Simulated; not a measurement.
```
Li
1.0
    3.05772     0.00000     0.00000
   -1.52886     2.64806     0.00000
    0.00000     0.00000    52.47946
Li
21
Direct
  0.00000   0.00000   0.00002
  0.66667   0.33333   0.04762
  0.33333   0.66667   0.09522
  0.66667   0.33333   0.14284
  0.33333   0.66667   0.19047
  0.66667   0.33333   0.23810
  0.33333   0.66667   0.28573
  0.66667   0.33333   0.33335
  0.33333   0.66667   0.38095
  0.00000   0.00000   0.42855
  0.33333   0.66667   0.47618
  0.00000   0.00000   0.52380
  0.33333   0.66667   0.57143
  0.00000   0.00000   0.61906
  0.33333   0.66667   0.66669
  0.00000   0.00000   0.71429
  0.66667   0.33333   0.76189
  0.00000   0.00000   0.80951
  0.66667   0.33333   0.85714
  0.00000   0.00000   0.90477
  0.66667   0.33333   0.95239
```

These are PBE (plane waves to 420 eV, PAW) values and carry that method's errors. Spin–orbit coupling is left out. Its k-point mesh 27×27×2, Fermi–Dirac width 0.1 eV.

Task: Which polytype is this, and how does it compare with the cubic form?

Result: Li 21R (hchhhhh), stacking ACBCBCBCBABABABACACAC, hexagonality 86 %, space group R-3m (a stacking that need not occur in nature); 0 meV/atom against 3C, layer spacing over a = 0.8173 (ideal 0.8165).
